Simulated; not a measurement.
## (BeTe)14/(MgSe)1 zinc blende (111) superlattice on BeTe (MgSe held in this type, which need not be the stable form)

A (111) superlattice of 14 double layers of BeTe and 1 of MgSe (both in the zinc blende type), in-plane lattice that of BeTe; the cell holds Be14Te14Mg1Se1 (MgSe held in this type, which need not be the stable form).

Method: PBE (plane waves to 420 eV, PAW). No spin–orbit coupling; with elements this heavy it can move edges by tenths of an eV. Its k-point mesh 9×9×1, Fermi–Dirac width 0.01 eV.

The period comes out as 49.53 Å. The in-plane lattice vector is 4.005 Å, the strain of bulk MgSe held on this lattice, in plane and along the normal is -5.52 %, then +4.24 % and the PBE gap of the superlattice over the mesh and listed points off it comes out as 1.21 eV.

```xyz
30
Lattice="4.0050 0.0000 0.0000 -2.0025 3.4684 0.0000 0.0000 0.0000 49.5305" Properties=species:S:1:pos:R:3 pbc="T T T"
Be     0.0000     0.0000     0.0503
Te     0.0000     0.0000     2.5019
Be     0.0000     2.3123     3.3175
Te     0.0000     2.3123     5.7673
Be     2.0025     1.1561     6.5857
Te     2.0025     1.1561     9.0364
Be     0.0000     0.0000     9.8557
Te     0.0000     0.0000    12.3067
Be     0.0000     2.3123    13.1261
Te     0.0000     2.3123    15.5772
Be     2.0025     1.1561    16.3966
Te     2.0025     1.1561    18.8477
Be     0.0000     0.0000    19.6671
Te     0.0000     0.0000    22.1180
Be     0.0000     2.3123    22.9374
Te     0.0000     2.3123    25.3882
Be     2.0025     1.1561    26.2075
Te     2.0025     1.1561    28.6580
Be     0.0000     0.0000    29.4771
Te     0.0000     0.0000    31.9274
Be     0.0000     2.3123    32.7463
Te     0.0000     2.3123    35.1962
Be     2.0025     1.1561    36.0147
Te     2.0025     1.1561    38.4639
Be     0.0000     0.0000    39.2826
Te     0.0000     0.0000    41.7323
Be     0.0000     2.3123    42.5410
Te     0.0000     2.3123    44.9815
Mg     2.0025     1.1561    46.3269
Se     2.0025     1.1561    48.9349
```
